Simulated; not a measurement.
# RbBiF6, pressure series

Base system: RbBiF$_{6}$ (space group R-3, No. 148; a = 7.7116 Å, c = 7.7974 Å (hexagonal axes)).

Cell and atoms are relaxed at each pressure.

Calculations: unnamed code, r2SCAN, PAW, cutoff 500 eV, scalar-relativistic without spin-orbit coupling.

Computed cases, in order: pressure −1 GPa; 0 GPa (base); pressure 0.3 GPa; pressure 0.7 GPa; pressure 1.5 GPa; pressure 3 GPa; pressure 5 GPa; pressure 7.5 GPa.

**Question.** Between which two neighbouring cases does the gap turn between direct and indirect?

**Answer.** Between pressure −1 GPa (3.89 eV, direct at Γ) and 0 GPa (base) (3.87 eV, indirect, L → Γ). The whole series: pressure −1 GPa: 3.89 eV, direct at Γ; 0 GPa (base): 3.87 eV, indirect, L → Γ; pressure 0.3 GPa: 3.87 eV, indirect, L → Γ; pressure 0.7 GPa: 3.86 eV, indirect, L → Γ; pressure 1.5 GPa: 3.85 eV, indirect, T → Γ; pressure 3 GPa: 3.82 eV, indirect, T → Γ; pressure 5 GPa: 3.80 eV, indirect, T → Γ; pressure 7.5 GPa: 3.78 eV, indirect, k = (0.143, 0.286, 0.429) in the run's primitive reciprocal basis → Γ.

The band edges are the extremes among the sampled k-points (the self-consistent mesh 7 × 7 × 7, Γ-centred, and high-symmetry points such as L and T, which that mesh misses). The true edges can lie between these points, so the turn holds only for this sampling. With Bi present, leaving out spin-orbit coupling can change the band edges. Load acts through the strain it causes; cell and atoms are relaxed under it. Stability against distortions was not tested. No other phases were tried under pressure.
